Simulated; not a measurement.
The reference is Cu in the fcc (Cu type) structure (space group Fm-3m, No. 225; relaxed with 0.1 eV smearing).

```
Cu
1.0
    0.00000     1.78838     1.78838
    1.78838     0.00000     1.78838
    1.78838     1.78838     0.00000
Cu
1
Cartesian
  0.00000   0.00000   0.00000
```

Cartesian axes are those of the cell as printed.

All numbers come from r2SCAN/PAW, scalar-relativistic without spin-orbit coupling.

For the base:

- Pressure: 0.0 GPa
- Shortest interatomic distance: 2.529 Å

Perturbation: tensor shear ε_xy = −1.52 % (engineering shear γ = -0.0304), atoms relaxed at fixed cell.

Question: How does this affect the pressure?

Answer: The pressure (mean of the normal stresses, compression positive) goes from zero to 0.2 GPa.

The sheared cell carries an imposed strain; the reference is unstrained. No phonon test of stability was made. The final runs are not spin-polarised.
